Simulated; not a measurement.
Cost and result by functional for the surface energy, mean of two unlike faces, of the (111) surface of rock-salt NbN (a high-symmetry phase, unstable at 0 K and held by its symmetry) in its 1x1 cell (cut with top plane Nb, bottom plane N), outermost plane spacing 1.28 Å in the ideal cut, in the program (plane waves, PAW). Single points on the PBE structure, on one kind of machine; costs are rough ratios of the slab run's core time (references not counted) to the cheapest single point. r2SCAN's cost holds its higher cutoff (500 against 420 eV). Differences are taken against r2SCAN for comparison alone: no measured value is at hand, so the table doesn't rank accuracy.

Set-up: 10 atoms, N5Nb5, 11.5 Å thick at the start; mesh 14x14x1; 0.1 eV smearing; dipole correction on; all atoms relaxed; held to the start's symmetry, so lower structures may exist; no spin, no spin-orbit, no U. These notes are the PBE run's.

```tsv
functional	relative cost	surface energy, mean of two unlike faces, (J/m²)	less r2SCAN (J/m²)
LDA	1	2.80	0.52
RPBE	1	1.90	-0.38
PBEsol	1	2.57	0.28
r2SCAN	3	2.28	0.00
PBE (the relaxed run's value)	–	2.17	-0.11
```

The values span 0.90 J/m², while the single points' costs differ by a factor of roughly 3. Differences are of unrounded values.

The program is a code for electronic structure.
